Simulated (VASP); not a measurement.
**NbC: stress against strain**

NbC (rock salt, Fm-3m, 11.259 Å³/atom and stress up to 0.09 GPa in the relaxed cell, cube axes along x, y and z) under an equal strain ε along x and y, with z held. PBE in VASP (plane waves, PAW), 600 eV, 18×18×18 Γ-centred mesh, Methfessel-Paxton smearing 0.10 eV; ions are relaxed, or left where forces stay under 0.02 eV/Å, within the symmetry of each cell. Stress is positive for a compressed cell.

Here s stands for strain and y for stress xx.

| strain (%) | stress xx (GPa) |
|---|---|
| -1.50 | 12.64 |
| -1.00 | 8.11 |
| -0.50 | 3.87 |
| 0.00 | -0.09 |
| 0.50 | -3.79 |
| 1.00 | -7.25 |
| 1.50 | -10.50 |
| 3.00 | ? |

Fit y of the 7 rows that show it with a straight line. Means: s 0, y 0.427. About the means, the sum of products is -53.900 and the sum of squares of s is 7.0000; the slope is their ratio. Least squares gives y = 0.427 - 7.7000·s. Residuals (row less fit): 0.663, -0.017, -0.407, -0.517, -0.367, 0.023, 0.623; standard error 0.528 (degrees of freedom: 5). The slope gives the elastic constants C11 + C12 = about 770 GPa.

Q: Predict the withheld y at s = 3.00 from the fit, and compare with the calculation.

A: y = 0.427 - 7.7000 × 3.0 = -22.673 GPa. The calculation gives -19.21 GPa, 3.463 GPa above the prediction (10.9 % of the range of y in the table). The row lies outside the fitted rows, so this is an extrapolation. From the scatter of the fitted rows alone, a prediction at this place has a standard error of 0.823 GPa, so the miss is 4.2 times that.

A polynomial of degree 2 through the 12 other runs of the series gives -18.75 there, so most of the miss is curvature that the fit leaves out. In a metal these values are sensitive to mesh and smearing; energies are taken to zero smearing, stresses follow the free energy. The runs aren't spin-polarised. For NbC: the electron count is odd and the run is not spin-polarised, which forces a metal. For NbC: vASP warned that the highest band is occupied, so more bands are needed. Rows are the converged runs of the series near zero and its far end, less any whose ions stayed unrelaxed beside relaxed ones; series whose fitted rows scatter by over a few per cent of the range, as at a crossing or softening among them, aren't shown in this form. Most that stay on the fit to the last digits aren't either.
